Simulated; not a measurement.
**A computed series for SnO: response to strain**

Start from SnO in the litharge type structure (space group P4/nmm, No. 129; a = 3.837 Å, c = 4.759 Å; layered, stacked along the Cartesian z axis). Axes: x, y, z lie along a, b, c of the conventional cell.

Strains are applied to the cell and any free atomic positions relax.

Level of theory: PBE-D3(BJ) (plane waves to 420 eV, PAW, no spin-orbit coupling).

**Question.** Only one of these has no band gap. Which?
A) uniaxial strain ε_zz = +4.02 %
B) uniaxial strain ε_yy = −0.77 %
C) isotropic strain +1.18 %

**Answer.** B, uniaxial strain ε_yy = −0.77 %. Computed: isotropic strain +1.18 %: 0.27 eV; uniaxial strain ε_zz = +4.02 %: 0.20 eV; uniaxial strain ε_yy = −0.77 %: zero

No phonon test of stability was made. The final runs are not spin-polarised. The zero or small gap of SnO can change with the level of theory.

The program is an electronic-structure code.
